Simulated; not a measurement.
Start from GaAs in the zinc blende structure (space group F-43m, No. 216; a = 5.6590 Å). Axes: x, y, z lie along the cube axes.

All numbers come from PBEsol, no spin-orbit coupling.

It is then changed as follows: an isotropic linear strain of −2.50 %; the atoms relax in the strained cell.

### Question
Predict the stress tensor and what it implies for the stiffness.

### Answer
Stress of the strained cell less that of the base (GPa, compression positive):
```
   6.28    0.00    0.00
   0.00    6.28    0.00
   0.00    0.00    6.28
```

Then B = −ΔP/(ΔV/V₀) with ΔV/V₀ = -0.0731 gives secant stiffness values (nonlinear terms included at this strain): B ≈ 86 GPa.

As a check, the harmonic strain energy −½ V₀ Δσ:ε is 33 meV/atom; the computed energy rise is 30 meV/atom.

No phonon test of stability was made.
